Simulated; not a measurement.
**Unnamed-code run on Ti3In (I4/mmm, 4 atoms in the cell): self-consistent single point**

Method of the run: LDA (PW92), PAW files made with PBE (plane waves; the unnamed code).

Input:

Unnamed-code input:
```yaml
# Ti3In
crystal:
  lattice:
    - [-2.013606, 2.013606, 4.301859]
    - [2.013606, -2.013606, 4.301859]
    - [2.013606, 2.013606, -4.301859]
  atoms:
    - { symbol: Ti, position: [0.750000, 0.250000, 0.500000] }
    - { symbol: Ti, position: [0.250000, 0.750000, 0.500000] }
    - { symbol: Ti, position: [0.500000, 0.500000, 0.000000] }
    - { symbol: In, position: [0.000000, 0.000000, 0.000000] }
basis:
  ecutwfc: 30.9 Ry
kpoints:
  mp_grid:
    grid: [8, 8, 8]
hamiltonian:
  xc: lda
  pseudopotentials:
    paw: { folder: ./paw }
    kind: paw
scf:
  occupations:
    method: fermi_dirac
    width: 0.0073 Ry
output:
  forces: true
  eigenvalues: true
  stress: true
```

Output (repeated stretches shortened):

```
Pseudopotentials: kind: paw
Pseudopotential: Ti, paw, valence charge 12
Pseudopotential: In, paw, valence charge 13
Crystal: 4 atoms, lattice volume = 69.769 Å³
Basis set: ecut = 420.4159175005146 eV, 1371 PW (Γ)
Bands: 30, of which v1, the nominal top of the filled ones, is band 25 counted from 1 (24 counted from 0)
Symmetry: 16 space group operations
Space group: I4/mmm (ITA 139), of the structure as read, at distance tolerance 4.1e-5 Å
k-points: 59 of 512
PAW frozen core: Ti, regenerated for the run's functional, and the local potential with it
PAW frozen core: In, regenerated for the run's functional, and the local potential with it
Initial density: superposition of atomic densities (chi_scale 0.1, normalization cell, long waves kept (reshape's long-wave potential 0.00 eV rms))
Initial wavefunctions: pseudopotential atomic-orbital guess
Eigensolver: davidson
Functional: x = slater, c = lda
SCF iter   1: F=—  HF=-12809.994399 eV  |F-HF|=—  |Δ(HF+E_count)|=         —  Δρ=5.24e-2  dr2=2.89e0  ethr=3.10e-3  ⟨swp⟩=4.2  Hψ=5923  notcnv=0
all-band conjugate gradients solve this SCF's bands
preconditioner: auto → Kerker (q_TF=auto, 2.572 Å⁻¹)
SCF iter   2: F=—  HF=-12809.222432 eV  |F-HF|=—  |Δ(HF+E_count)|=   7.72e-1  Δρ=2.59e-2  dr2=8.56e-1  ethr=3.10e-3  ⟨swp⟩=2.0  Hψ=3304  notcnv=0
SCF iter   3: F=—  HF=-12808.966442 eV  |F-HF|=—  |Δ(HF+E_count)|=   2.56e-1  Δρ=7.45e-3  dr2=9.04e-2  ethr=1.75e-3  ⟨swp⟩=2.2  Hψ=2705  notcnv=0
SCF iter   4: F=—  HF=-12808.935631 eV  |F-HF|=—  |Δ(HF+E_count)|=   3.08e-2  Δρ=1.23e-3  dr2=1.34e-3  ethr=1.84e-4  ⟨swp⟩=2.0  Hψ=3050  notcnv=0
SCF iter   5: F=—  HF=-12808.935033 eV  |F-HF|=—  |Δ(HF+E_count)|=   5.97e-4  Δρ=3.76e-4  dr2=1.28e-4  ethr=2.73e-6  ⟨swp⟩=2.0  Hψ=2684  notcnv=0
SCF iter   6: F=—  HF=-12808.935011 eV  |F-HF|=—  |Δ(HF+E_count)|=   2.20e-5  Δρ=1.35e-4  dr2=1.12e-5  ethr=2.62e-7  ⟨swp⟩=2.0  Hψ=2291  notcnv=0
SCF iter   7: F=—  HF=-12808.935009 eV  |F-HF|=—  |Δ(HF+E_count)|=   2.42e-6  Δρ=2.99e-5  dr2=7.97e-7  ethr=2.29e-8  ⟨swp⟩=2.1  Hψ=2967  notcnv=0
SCF iter   8: F=-12808.935009 eV  HF=-12808.935009 eV  |F-HF|=4.09e-8  |Δ(HF+E_count)|=   2.00e-7  Δρ=8.83e-6  dr2=5.90e-8  ethr=2.04e-10  ⟨swp⟩=5.9  Hψ=6976  notcnv=0
SCF 1 converged in 8 iterations: F = -12808.935009 eV  dr2 = 5.90e-8
SCF converged after 8 iterations
Free energy (F): -12808.935009 eV
Harris-Foulkes:  -12808.935009 eV  (|F-HF|=4.09e-8)
Internal energy: -12808.798354 eV  (E = F + TS)
E sigma→0 (E₀):  -12808.866681 eV
Entropy (-TS):   -0.136654 eV (-34.164 meV/atom)
Fermi energy:    13.616518 eV
--- Per-component energies (eV) ---
  E_band       = -428.908765
  E_kinetic    = 1066.786986
  E_local      = -3402.337730  (includes V_loc(G=0)·N_el)
  E_nonlocal   = 524.456806
  E_hartree    = 1356.541678
  E_xc         = -489.391132
  E_vxc        = -528.185606  (∫ρ·V_xc dr)
  E_paw        = -7050.491114  (= ΣΔE_a)
  E_vpaw       = -802.703809  (= ΣTr[D̂ρ^β])
  E_aug_tail   = -0.000156  (compensation charges beyond the density's cutoff)
  E_ewald      = -4815.626080
  E_core_change = 1.262387  (= ΣΔE_core)
  E_smearing   = -0.136654  (= −TS)
  E_closure    = 0.000000  (closes the sum)
  Σ components = -12808.935009   (vs F -12808.935009, Δ=0.00e0)
--- Forces (eV/Å), atoms counted from 1 ---
  atom   1  Ti     0.00000000     0.00000000     0.00000000
   [... zero for the other atoms too ...]
  max |Σ_I F_I| component: 1.73e-17 eV/Å
--- Stress (GPa, compression-positive) ---
       -4.137514       0.000000       0.000000
        0.000000      -4.137514      -0.000000
        0.000000      -0.000000      -3.741004
  P = ⅓ Tr σ = -4.0053 GPa (-40.053 kbar)
  The stress holds the Pulay correction. Without it, at fixed plane waves, as pw.x and ABINIT print it: P = -4.0280 GPa
--- Band table (eV; the first three rows and the last of 59) ---
  k-point 0: bands = ["-42.5209", "-42.4112", "-42.3404", "-19.2530", "-19.1507", "-19.1507", "-19.1358", "-19.1358", "-19.0082", "-18.7792", "-18.7369", "-18.7369", "-0.4171", "-0.4112", "-0.3737", "-0.3482", "-0.3482", "5.3682", "11.3767", [...]
  k-point 1: bands = ["-42.5146", "-42.4094", "-42.3483", "-19.2472", "-19.1793", "-19.1538", "-19.1390", "-19.0746", "-18.9868", "-18.8042", "-18.7833", "-18.7325", "-0.4104", "-0.3898", "-0.3598", "-0.3547", "-0.3481", "5.6803", "11.4985", [...]
  k-point 2: bands = ["-42.5001", "-42.4041", "-42.3671", "-19.2510", "-19.2318", "-19.1599", "-19.1232", "-18.9642", "-18.9514", "-18.9250", "-18.7983", "-18.7224", "-0.4113", "-0.3711", "-0.3506", "-0.3399", "-0.3333", "6.5313", "10.6436", [...]
  k-point 58: bands = ["-42.4837", "-42.4487", "-42.3406", "-19.2553", "-19.2553", "-19.1144", "-19.0175", "-19.0175", "-19.0016", "-18.9311", "-18.7487", "-18.7487", "-0.4357", "-0.4131", "-0.3734", "-0.3638", "-0.3638", "6.6049", "8.9770", [...]
```

The run converged in 8 iterations.

The starting cell comes from a database of computed structures (which also holds hypothetical and non-ambient phases and stackings), without a prior relaxation at this level. Its lattice was rescaled by a random factor within 2.5 % of one. Spin polarisation is off. With a pressure of about -4 GPa the cell is away from its equilibrium volume at this level. The unnamed code's pressure includes its estimate of the finite-basis (Pulay) stress.
